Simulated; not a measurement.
Given:

```xyz
8
Lattice="2.8965 0.0000 0.0000 -1.4482 2.5084 0.0000 0.0000 0.0000 10.4286" Properties=species:S:1:pos:R:3 pbc="T T T"
Li     0.0000     0.0000     0.0000
Li     0.0000     0.0000     5.2143
Nb     0.0000     1.6723     7.8215
Nb     1.4482     0.8361     2.6072
O      0.0000     1.6723     1.2910
O      1.4482     0.8361     9.1376
O      1.4482     0.8361     6.5053
O      0.0000     1.6723     3.9233
```

No spin polarisation.

All numbers come from DFT with PBEsol, PAW potentials and a 420 eV plane-wave cutoff, no spin-orbit coupling. k-mesh 13×13×4 (Γ-centred); smearing 0.05 eV (Fermi–Dirac).

Problem. What gap character does the calculation give?

Solution. Direct at Γ.

Problem. What is the computed hole mass?

Solution. 2.0 mₑ along c, 0.48 mₑ across (at Γ).

Load acts through the strain it causes; cell and atoms are relaxed under it. Masses are band curvatures over ±0.01 Å⁻¹ around the edge. No phonon test of stability was made. The cell was made from LiNbO₂ (space group P6_3/mmc, No. 194) by this change: pressure −1 GPa.
